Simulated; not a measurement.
The parent structure is GaP in the zinc blende structure (space group F-43m, No. 216; a = 5.506 Å). Axes: x, y, z lie along the cube axes.

Calculations: PBE, PAW, 420 eV (spin-orbit coupling left out).

Strains are applied to the cell and any free atomic positions relax.

One change was made to it. Results:

```csv
quantity,base,after
electron mass,0.10 mₑ (at Γ),0.098 mₑ (at Γ)
band gap,1.58 eV,1.53 eV
```

Question: Name the change that was made.
(A) uniaxial strain ε_zz = +2.50 %
(B) uniaxial strain ε_zz = +1.50 %
(C) uniaxial strain ε_zz = −0.50 %
(D) uniaxial strain ε_zz = −2.00 %
(E) uniaxial strain ε_zz = +0.50 %

Answer: E, uniaxial strain ε_zz = +0.50 %. For comparison, the band gap in the other runs: uniaxial strain ε_zz = −2.00 % gives 1.42 eV; uniaxial strain ε_zz = +1.50 % gives 1.43 eV; uniaxial strain ε_zz = −0.50 % gives 1.58 eV; uniaxial strain ε_zz = +2.50 % gives 1.33 eV.

Masses are band curvatures over ±0.01 Å⁻¹ around the edge. Gaps are Kohn–Sham eigenvalue differences; semilocal functionals usually give less than the measured gap. Stability against distortions was not tested.
